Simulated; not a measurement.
Start from AlAs in the zinc blende structure (space group F-43m, No. 216; a = 5.677 Å).

Level of theory: r2SCAN/PAW, no spin-orbit coupling, earlier PAW set.

Before the change:

* **Volume per atom**: 22.86 Å³
* **Band gap**: 1.81 eV
* **Gap character**: indirect, Γ → X

The change: Ga takes the place of Al on all its sites, then cell and atoms are relaxed.

Tabulated Pauling electronegativity and covalent radius: Al 1.61, 1.21 Å; Ga 1.81, 1.22 Å.

Task: How does this affect the volume per atom, band gap and gap character?

Result: The volume per atom shrinks by 0.13 Å³ (22.86 Å³ → 22.73 Å³); the band gap falls by 0.845 eV to 0.97 eV; the gap character changes from indirect, Γ → X to direct at Γ.

Whether these cells are dynamically stable was not tested.
